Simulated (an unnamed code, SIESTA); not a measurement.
A SIESTA input for a self-consistent single point of LiZn (Fd-3m, 4 atoms in the cell) (DFT, LDA PW92, numerical atomic orbitals DZP, PseudoDojo LDA standard norm-conserving potentials (rewritten from UPF to PSML)):

```
# files in the folder: Li.psml Zn.psml (PseudoDojo LDA standard)
SystemName  LiZn
SystemLabel siesta

NumberOfAtoms                4
NumberOfSpecies              2
%block ChemicalSpeciesLabel
  1 3 Li
  2 30 Zn
%endblock ChemicalSpeciesLabel
LatticeConstant              1.0 Ang
%block LatticeVectors
     0.000000000    3.031825000    3.031825000
     3.031825000    0.000000000    3.031825000
     3.031825000    3.031825000    0.000000000
%endblock LatticeVectors
AtomicCoordinatesFormat      Ang
%block AtomicCoordinatesAndAtomicSpecies
     1.515912500    1.515912500    1.515912500  1
     0.000000000    0.000000000    0.000000000  1
     4.547737500    4.547737500    4.547737500  2
     3.031825000    3.031825000    3.031825000  2
%endblock AtomicCoordinatesAndAtomicSpecies

XC.functional                LDA
XC.authors                   PW92
PAO.BasisSize                DZP
PAO.EnergyShift              0.01 Ry
PAO.Polarization.NonPerturbative true
MeshCutoff                   300 Ry
%block kgrid.MonkhorstPack
    8   0   0  0.0
    0   8   0  0.0
    0   0   8  0.0
%endblock kgrid.MonkhorstPack
OccupationFunction           MP
OccupationMPOrder            0
ElectronicTemperature        0.05 eV

MaxSCFIterations             150
SCF.Mixer.Method             Pulay
SCF.Mixer.Weight             0.2
SCF.Mixer.History            8
SCF.DM.Tolerance             1.0E-04
Diag.ParallelOverK           true
WriteForces                  true
```

Task: Give the unnamed-code input for the same structure, mesh, smearing and functional.

Result: One input that does it (others would too):

Unnamed-code input:
```yaml
# LiZn
crystal:
  lattice:
    - [0.00000000, 3.03182500, 3.03182500]
    - [3.03182500, 0.00000000, 3.03182500]
    - [3.03182500, 3.03182500, 0.00000000]
  atoms:
    - { symbol: Li, position_ang: [1.51591250, 1.51591250, 1.51591250] }
    - { symbol: Li, position_ang: [0.00000000, 0.00000000, 0.00000000] }
    - { symbol: Zn, position_ang: [4.54773750, 4.54773750, 4.54773750] }
    - { symbol: Zn, position_ang: [3.03182500, 3.03182500, 3.03182500] }
kpoints:
  mp_grid:
    grid: [8, 8, 8]
hamiltonian:
  xc: lda
  pseudopotentials:
    paw: { folder: ./paw }
    kind: paw
scf:
  occupations:
    method: gaussian
    width: 0.05
output:
  forces: true
  eigenvalues: true
  stress: true
```

Basis settings and potentials, where a program has them, do not carry over. This input uses DFT, LDA (PW92), plane waves, PAW files made with PBE. Both programs use the PW92 parametrisation here, so it does not explain the difference in pressure; the basis and the potentials differ. Both were run: pressure -9.01 GPa in SIESTA and -3.20 in the unnamed code. The unnamed code's pressure is the one without its finite-basis correction.

On SIESTA: the starting cell comes from a database of computed structures (which also holds hypothetical and non-ambient phases and stackings), without a prior relaxation at this level. Values carry the incompleteness of an atom-centred basis. With a pressure of about -9 GPa the cell is away from its equilibrium volume at this level.

On the unnamed code: the starting cell comes from a database of computed structures (which also holds hypothetical and non-ambient phases and stackings), without a prior relaxation at this level. With a pressure of about -3 GPa the cell is away from its equilibrium volume at this level.
